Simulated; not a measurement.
Crystal: BaTiO₃ (R3m, not sure to be the ambient phase, 5 atoms a cell, 13.1 Å³ an atom, -2 GPa at this level); both levels run on this one cell.

Complex bands along the normal of (110) by the program (plane waves, PAW, no spin-orbit coupling). r2SCAN gives a gap of 2.75 eV and a slowest mid-gap decay of 0.361 1/Å.

Problem. What does PBE give on the same cell, and what does that do to the current through 2 nm?

Solution. Gap 2.40 eV, κ = 0.342 1/Å. The mid-gap transmission through 2 nm changes by exp(2 × 20 × (0.361 − 0.342)) = a factor of 2.1 against r2SCAN.

The program is a code for electronic structure.
